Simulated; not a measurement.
A self-consistent single point of VBr₂ (P3m1, 3 atoms in the cell) with the unnamed code

Method of the run: PBEsol, default PAW files made with PBE (plane waves; the unnamed code).

Input as run:

Unnamed-code input:
```yaml
# VBr2
crystal:
  lattice:
    - [3.835031, 0.000000, 0.000000]
    - [-1.917515, 3.321234, 0.000000]
    - [0.000000, 0.000000, 6.432089]
  atoms:
    - { symbol: V, position: [0.000000, 0.000000, 0.007774], spin: 2.0 }
    - { symbol: Br, position: [0.333333, 0.666667, 0.228600] }
    - { symbol: Br, position: [0.666667, 0.333333, 0.771400] }
basis:
  ecutwfc: 30.9 Ry
kpoints:
  mp_grid:
    grid: [8, 8, 4]
hamiltonian:
  xc: pbesol
  pseudopotentials:
    kind: paw
magnetization:
  spin_polarized: true
scf:
  occupations:
    method: fermi_dirac
    width: 0.0037 Ry
output:
  forces: true
  eigenvalues: true
  stress: true
```

Log, with long lists cut:

```
WARN the atoms were moved onto the symmetric positions of the space group found under crystal.symmetry.tolerance 1.0e-5 (fractional …
WARN dft: RAYON_NUM_THREADS=1 ignored (pool sized by the plan → 1); use --threads N
Pseudopotentials: kind: paw
Pseudopotential: V, paw, valence charge 13
Pseudopotential: Br, paw, valence charge 7
Crystal: 3 atoms, lattice volume = 81.926 Å³
Basis set: ecut = 420.4159175005146 eV, 1629 PW (Γ), exchange–correlation on 54×54×90 points (8 copies of the dense FFT grid, shifted against one another)
Bands: 19, of which v1, the nominal top of the filled ones, is band 14 counted from 1 (13 counted from 0)
Symmetry: 6 space group operations
Space group: P3m1 (ITA 156), of the structure as read, at distance tolerance 4.3e-5 Å
Magnetic group: BNS 156.49 (UNI 1279), of the structure as read, at distance tolerance 4.3e-5 Å
k-points: 35 of 256 (time reversal used)
PAW frozen core: V, regenerated for the run's functional, and the local potential with it
PAW frozen core: Br, regenerated for the run's functional, and the local potential with it
Initial density: superposition of atomic densities (chi_scale 0.1, normalization cell, long waves kept (reshape's long-wave potential 0.13 eV rms))
Starting moments: Σ|m| = 2 μB on 1 of 3 sites
Initial wavefunctions: pseudopotential atomic-orbital guess
Eigensolver: davidson
Functional: x = pbesol(κ = 0.804, μ = 0.12345679012345678), c = pbesol(β = 0.046)
SCF iter   1: F=—  HF=-8362.074800 eV  |F-HF|=—  |Δ(HF+E_count)|=         —  Δρ=1.01e-1 (↑1.01e-1 ↓1.87e-2)  dr2=1.87e1  dr2_m=1.79e0  M=3.000 μB ∫|m|=3.482 μB  β_m=0.30  ethr=3.10e-3  ⟨swp⟩=6.3  Hψ=6620  notcnv=0
Mixer restart at iter 1: flushing history
all-band conjugate gradients solve this SCF's bands
preconditioner: auto → Resta (q_TF=auto, 2.268 Å⁻¹)
spin=Collinear: Resta preconditioning applied to the charge; magnetization (m = ρ↑ − ρ↓) channel mixes plain (no charge-response kernel on spin).
SCF iter   2: F=—  HF=-8361.121475 eV  |F-HF|=—  |Δ(HF+E_count)|=   9.53e-1  Δρ=4.33e-2 (↑4.33e-2 ↓1.19e-2)  dr2=3.92e0  dr2_m=4.29e-1  M=3.000 μB ∫|m|=3.247 μB  β_m=0.40  ethr=3.10e-3  ⟨swp⟩=3.0  Hψ=3441  notcnv=0  defer=67
SCF iter   3: F=—  HF=-8360.607024 eV  |F-HF|=—  |Δ(HF+E_count)|=   5.14e-1  Δρ=1.34e-2 (↑1.34e-2 ↓6.64e-3)  dr2=4.08e-1  dr2_m=3.71e-2  M=3.000 μB ∫|m|=3.175 μB  β_m=0.57  ethr=3.10e-3  ⟨swp⟩=2.8  Hψ=2539  notcnv=0  defer=67
SCF iter   4: F=—  HF=-8360.480628 eV  |F-HF|=—  |Δ(HF+E_count)|=   1.26e-1  Δρ=5.14e-3 (↑5.14e-3 ↓2.28e-3)  dr2=4.44e-2  dr2_m=2.55e-3  M=3.000 μB ∫|m|=3.170 μB  β_m=0.79  ethr=1.51e-3  ⟨swp⟩=2.5  Hψ=2503  notcnv=0  defer=64
SCF iter   5: F=—  HF=-8360.498852 eV  |F-HF|=—  |Δ(HF+E_count)|=   1.82e-2  Δρ=9.12e-4 (↑9.12e-4 ↓4.73e-4)  dr2=2.17e-3  dr2_m=1.25e-4  M=3.000 μB ∫|m|=3.182 μB  β_m=0.89  ethr=1.65e-4  ⟨swp⟩=2.4  Hψ=2381  notcnv=0  defer=64
SCF iter   6: F=—  HF=-8360.500199 eV  |F-HF|=—  |Δ(HF+E_count)|=   1.35e-3  Δρ=4.73e-4 (↑4.73e-4 ↓2.52e-4)  dr2=6.65e-4  dr2_m=1.38e-5  M=3.000 μB ∫|m|=3.180 μB  β_m=0.95  ethr=8.04e-6  ⟨swp⟩=2.0  Hψ=2392  notcnv=0  defer=64
SCF iter   7: F=—  HF=-8360.500467 eV  |F-HF|=—  |Δ(HF+E_count)|=   2.68e-4  Δρ=6.24e-5 (↑6.24e-5 ↓5.15e-5)  dr2=2.19e-5  dr2_m=4.90e-7  M=3.000 μB ∫|m|=3.179 μB  β_m=0.97  ethr=2.46e-6  ⟨swp⟩=2.2  Hψ=1919  notcnv=0  defer=64
SCF iter   8: F=—  HF=-8360.500504 eV  |F-HF|=—  |Δ(HF+E_count)|=   3.78e-5  Δρ=2.19e-5 (↑2.19e-5 ↓1.46e-5)  dr2=1.24e-6  dr2_m=2.67e-8  M=3.000 μB ∫|m|=3.179 μB  β_m=0.99  ethr=8.09e-8  ⟨swp⟩=2.0  Hψ=1959  notcnv=0  defer=64
SCF iter   9: F=—  HF=-8360.500506 eV  |F-HF|=—  |Δ(HF+E_count)|=   1.93e-6  Δρ=5.62e-6 (↑5.62e-6 ↓4.89e-6)  dr2=1.07e-7  dr2_m=3.97e-9  M=3.000 μB ∫|m|=3.179 μB  β_m=0.99  ethr=4.58e-9  ⟨swp⟩=2.1  Hψ=1914  notcnv=0  defer=64
SCF iter  10: F=-8360.500507 eV  HF=-8360.500507 eV  |F-HF|=1.44e-8  |Δ(HF+E_count)|=   2.83e-7  Δρ=1.68e-6 (↑1.68e-6 ↓1.50e-6)  dr2=9.31e-9  dr2_m=8.31e-11  M=3.000 μB ∫|m|=3.179 μB  ethr=3.70e-10  ⟨swp⟩=7.3  Hψ=6748  notcnv=0
SCF 1 converged in 10 iterations: F = -8360.500507 eV  dr2 = 9.31e-9
SCF converged after 10 iterations
Magnetization: 3.0000 μB (15.0000 up, 12.0000 down)
Absolute magnetization: 3.1785 μB (∫|ρ↑−ρ↓|, with the PAW one-centre terms)
Spin contamination: 0.0213 ħ² per cell (⟨S²⟩ above its minimum at these occupations)
Per-site moments (μB) at R_I (Å): [(2.5478403680517183, 1.085113783690197), (-0.027295629649214212, 1.085113783690197), (-0.025877115775535992, 1.1079321746340296)]
Free energy (F): -8360.500507 eV
Harris-Foulkes:  -8360.500507 eV  (|F-HF|=1.44e-8)
Internal energy: -8360.500495 eV  (E = F + TS)
E sigma→0 (E₀):  -8360.500501 eV
Entropy (-TS):   -0.000012 eV (-0.004 meV/atom)
Fermi energy:    6.432898 eV
--- Per-component energies (eV) ---
  E_band       = -307.476688
  E_kinetic    = 599.577116
  E_local      = -2473.586429  (includes V_loc(G=0)·N_el)
  E_nonlocal   = 103.965100
  E_hartree    = 1029.236914
  E_xc         = -649.703281
  E_vxc        = -368.797845  (∫ρ·V_xc dr)
  E_paw        = -5496.698729  (= ΣΔE_a)
  E_vpaw       = -227.106865  (= ΣTr[D̂ρ^β])
  E_aug_tail   = 0.000269  (compensation charges beyond the density's cutoff)
  E_ewald      = -1473.625676
  E_core_change = 0.334220  (= ΣΔE_core)
  E_smearing   = -0.000012  (= −TS)
  E_closure    = 0.000000  (closes the sum)
  Σ components = -8360.500507   (vs F -8360.500507, Δ=0.00e0)
--- Forces (eV/Å), atoms counted from 1 ---
  atom   1  V     -0.00000000    -0.00000000    -0.29264238
  atom   2  Br    -0.00000000    -0.00000000    -0.31896514
  atom   3  Br     0.00000000     0.00000000     0.61154668
  max |Σ_I F_I| component: 6.08e-5 eV/Å
--- Stress (GPa, compression-positive) ---
       -3.012580       0.000000      -0.000000
        0.000000      -3.012580      -0.000000
       -0.000000      -0.000000      -2.741593
  P = ⅓ Tr σ = -2.9223 GPa (-29.223 kbar)
  The stress holds the Pulay correction. Without it, at fixed plane waves, as pw.x and ABINIT print it: P = -2.9427 GPa
--- Band table (eV; the first three rows and the last of 70) ---
  k-point 0 ↑: bands = ["-58.6659", "-32.6807", "-32.6601", "-32.6601", "-10.6278", "-9.9202", "-0.1157", "1.7680", "1.7680", "3.1734", "3.1734", "3.2076", "5.2755", "5.2755", "5.5275", "7.3039", "7.3039", "8.1295", "9.4858"]
  k-point 1 ↑: bands = ["-58.6659", "-32.6807", "-32.6601", "-32.6601", "-10.5911", "-9.9682", "0.1249", "1.7821", "1.7821", "2.6920", "3.1454", "3.1454", "5.2725", "5.2725", "5.5555", "7.3407", "7.3407", "8.7568", "9.5641"]
  k-point 2 ↑: bands = ["-58.6659", "-32.6807", "-32.6601", "-32.6601", "-10.5480", "-10.0224", "0.4630", "1.7966", "1.7966", "2.1291", "3.1171", "3.1171", "5.2696", "5.2696", "5.5706", "7.3778", "7.3778", "9.4677", "9.6915"]
  k-point 34 ↓: bands = ["-56.1193", "-30.1513", "-30.1492", "-30.1430", "-9.9959", "-9.7765", "0.4149", "0.6918", "1.0927", "1.6509", "2.3220", "2.3385", "7.9714", "8.3666", "8.4489", "8.6689", "8.8725", "11.5817", "11.6192"]
```

The run converged in 10 iterations.

The starting cell comes from a database of computed structures (which also holds hypothetical and non-ambient phases and stackings), without a prior relaxation at this level. Its lattice was rescaled by up to half a per cent. One atom was moved a little off its site on purpose. With one magnetic atom in the cell only a parallel order is possible. The unnamed code's pressure includes its estimate of the finite-basis (Pulay) stress.
